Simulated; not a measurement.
Start from MoP (space group P-6m2, No. 187).

```yaml
crystal:
  lattice:
    - [3.20627, 0.00000, 0.00000]
    - [-1.60314, 2.77671, 0.00000]
    - [0.00000, 0.00000, 3.17380]
  atoms:
    - { symbol: Mo, position: [0.00000, 0.00000, 0.00000] }
    - { symbol: P, position: [0.66667, 0.33333, 0.50000] }
```

The other end (x = 1) is ZrP (space group P-6m2, No. 187; a hypothetical phase, not in the database extracts checked): 18.39 Å³/atom, gap zero; this end may not be an ambient phase.

All numbers come from PBEsol/PAW, no spin-orbit coupling.

Modification: Zr replaces 33.3 % of the Mo, ordered in a cell of 6 atoms (starting symmetry Cm) and fully relaxed.

Starting cell:

```
ZrMo2P3
1.0
    3.31026     0.00000     0.00000
   -1.65513    -2.86677    -3.27673
    0.00000     5.73354    -3.27673
Mo Zr P
2 1 3
Direct
  0.00000   0.00000   0.00000
  0.33333   0.66667   0.33333
  0.66667   0.33333   0.66667
  0.27778   0.55556   0.94444
  0.61111   0.22222   0.27778
  0.94444   0.88889   0.61111
```

**Question.** Predict the new mixing energy and mean first-shell distances.

**Answer.** The mixing energy is +0.01 eV/atom (to 0.01 eV only: unlike meshes or grids) (against an end that may be hypothetical); the mean first-shell distances is Mo–P 2.483 Å (end compound 2.438 Å), Zr–P 2.553 Å (end compound 2.655 Å).

Each cell is one ordered arrangement of few atoms, which overstates ordering effects compared with a random alloy. Stability against distortions was not tested. The final runs are not spin-polarised. An odd electron count without spin: ZrMo2P3, MoP and ZrP. ZrP has a high density of states at the Fermi level and may be magnetic at this level.
